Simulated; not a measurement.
# Amorphous Ge₃₆S₇₂

It comes from a melt-quench run on a machine-learned potential (CHGNet), relaxed afterwards by DFT. The hot cell started wider than the set density and was brought back towards it in steps. It is the lowest in DFT energy of 8 quenches. It is a model cell: composition and starting density were chosen by hand, and all elements were melted together. No dispersion term was used.

Methods: PBE, scalar-relativistic without spin-orbit coupling; r2SCAN, scalar-relativistic without spin-orbit coupling. Geometry, pressure, stress and energy are those of the PBE run. Its sampling: a 2×2×2 Γ-centred mesh; Fermi-Dirac width 0.05 eV; no spin polarisation. Other functionals are single points at the zone centre (r2SCAN at 500 eV), free to take moments where seeds were set. At PBE the levels at the filled edge of the gap are localised (band-tail or defect states).

| Property | Value |
|---|---|
| Number of atoms in the cell | 108 |
| Density (held, not predicted) | 2.87 g/cm^3 |
| Volume per atom | 26.39 Å^3 |
| Pressure on a 2×2×2 Γ-centred mesh | 1.27 GPa |
| Largest force and stress component on that mesh (the relaxation ran on the zone centre alone) | 0.09 eV/Å and 1.3 GPa |
| Energy relative to GeS2 (I-42d) (lowest mix at this level among the phases computed, not always the ambient ones) | 13.0 kJ/mol of atoms |
| Level gap on a 2×2×2 Γ-centred mesh (PBE) | 1.02 eV |
| Level gap at the zone centre (PBE) | 1.08 eV |
| Level gap at the zone centre (r2SCAN) | 1.29 eV |

Bonds are counted up to Ge-Ge 2.85 Å, Ge-S 2.76 Å, S-S 2.39 Å.

```json
{
 "Mean coordination of Ge": "3.78 (8 with 3, 28 with 4)",
 "Mean coordination of S": "2.11 (64 with 2, 8 with 3)",
 "Mean Ge-S bond": "2.300 Å (spread 0.096 Å, 134 counted)",
 "Mean S-S bond": "2.062 Å (spread 0.012 Å, 9 counted)"
}
```

Its density started from a set value of 2.87 g/cm³. The simulated quench (nominally 170 K/ps over its main leg) is rapid and tends to freeze in more defects than a deposited or slowly cooled glass has. Values belong to this one cell and scatter from quench to quench. The volume was held where the preparation left it and the shape relaxed, at a PBE pressure of 1.3 GPa. Stress components on the final sampling reach 1.3 GPa.
